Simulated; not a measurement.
# Response to strain and stress in KNbO3

Start from KNbO$_{3}$ (space group P4mm, No. 99).

```
KNbO3
1.0
    3.97534     0.00000     0.00000
    0.00000     3.97534     0.00000
    0.00000     0.00000     4.10753
Nb K O
1 1 3
Direct
  0.50000   0.50000   0.45237
  0.00000   0.00000   0.93526
  0.50000   0.50000   0.90159
  0.50000   0.00000   0.40839
  0.00000   0.50000   0.40839
```

Cartesian axes are those of the cell as printed.

Strains are applied to the cell and any free atomic positions relax; under stress the whole cell relaxes.

Level of theory: r2SCAN, PAW, 500 eV (no SOC).

Candidates:
(a) uniaxial stress, 2 GPa compression along z
(b) uniaxial strain ε_zz = −4.47 %
(c) isotropic strain +5.01 %

Before the change:

- Width of the top valence band = 1.43 eV

Task: Order them by width of the top valence band, lowest first.

Result: (b) uniaxial strain ε_zz = −4.47 % (1.17 eV), (a) uniaxial stress, 2 GPa compression along z (1.33 eV), (c) isotropic strain +5.01 % (1.39 eV)

The levels and masses belong to the bands next to the band gap. Beyond what the load breaks, stability against distortions was not tested. This is not the structure that KNbO3 has at room temperature and ambient pressure.
